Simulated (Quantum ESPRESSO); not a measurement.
Quantum ESPRESSO is run on Mg₉Si₅ (P6_3/m, 28 atoms in the cell), and the run fails. The aim is a self-consistent single point with DFT, LDA (PZ), plane waves, GBRV 1.5 ultrasoft (LDA) pseudopotentials.

Cell that was meant: a = 7.1346 Å, b = 7.1346 Å, c = 12.2939 Å, α = 90.00°, β = 90.00°, γ = 120.00°.

Part of the input:

```fortran
&SYSTEM
  ibrav = 0
  celldm(1) = 13.4824401769
  nat = 28
  ntyp = 2
  ecutwfc = 40
  ecutrho = 200
  occupations = 'smearing'
  smearing = 'methfessel-paxton'
  degauss = 0.0073499
/
ATOMIC_SPECIES
Mg    24.3050  mg_lda_v1.4.uspp.F.UPF
Si    28.0850  si_lda_v1.uspp.F.UPF
CELL_PARAMETERS {bohr}
   1.0000000000     0.0000000000     0.0000000000
  -0.5000000000     0.8660254038     0.0000000000
   0.0000000000     0.0000000000     1.7231393276
```

The program printed (abridged):

```
 %%%%%%%%%%%%%%%%%%%%%%%%%%%%%%%%%%%%%%%%%%%%%%%%%%%%%%%%%%%%%%%%%%%%%%%%%%%%%%
     Error in routine cell_base_init (1):
     lattice parameter specified twice
 %%%%%%%%%%%%%%%%%%%%%%%%%%%%%%%%%%%%%%%%%%%%%%%%%%%%%%%%%%%%%%%%%%%%%%%%%%%%%%

     stopping ...
```

Task: From the messages shown, name the fault and mend the input.

Result: The fault is the cell or its scale given twice. `celldm(1)` sets the length scale, and `{bohr}` sets it again. The vectors are written in units of `celldm(1)`, so they need the label `{alat}`. Deleting `celldm(1)` alone would leave a cell with a = 1 bohr. The program stopped before any SCF iteration.

The sound input it was made from differs as follows (other fixes are possible):
```diff
-CELL_PARAMETERS {bohr}
+CELL_PARAMETERS {alat}
```

With that input, the run converged in 12 iterations: free energy E − TS -31942.2453 eV; top of the valence band (on the code's own zero) 6.25 eV; gap on the k-point mesh 0.54 eV; pressure -2.24 GPa; largest force (vector length) 0.107 eV/Å (DFT, LDA (PZ), plane waves, GBRV 1.5 ultrasoft (LDA) pseudopotentials).

On the sound input: the starting cell comes from a database of computed structures (which also holds hypothetical and non-ambient phases and stackings), without a prior relaxation at this level. The shifted mesh does not hold Γ, so a gap read on it misses any band edge there.
